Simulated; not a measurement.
Base system: BeTe in the zinc blende structure (space group F-43m, No. 216; a = 5.657 Å). Axes: x, y, z lie along the cube axes.

Method: r2SCAN (PAW, without spin-orbit coupling).

For the base:

| Quantity | Result |
|---|---|
| Valence-band top at Γ | 0.00, 0.00, 0.00 eV |

The change: biaxial strain −0.42 %, plane normal [111], relaxed out of plane (Cartesian); in-plane vectors clamped, the third vector and the atoms free.

Q: Predict the new out-of-plane strain.

A: The out-of-plane strain comes out as +0.16 %.

Q: Predict the new in-plane stress.

A: The mean in-plane stress (compression positive) comes out as +0.6 GPa.

Q: Predict the new valence-band top at Γ.

A: The valence-band top at Γ (three highest levels, from the VBM) changes from 0.00, 0.00, 0.00 eV to 0.00, 0.00, -0.05 eV.

With Te present, leaving out spin-orbit coupling can change the band edges. The levels and masses belong to the bands next to the band gap. Whether these cells are dynamically stable was not tested.
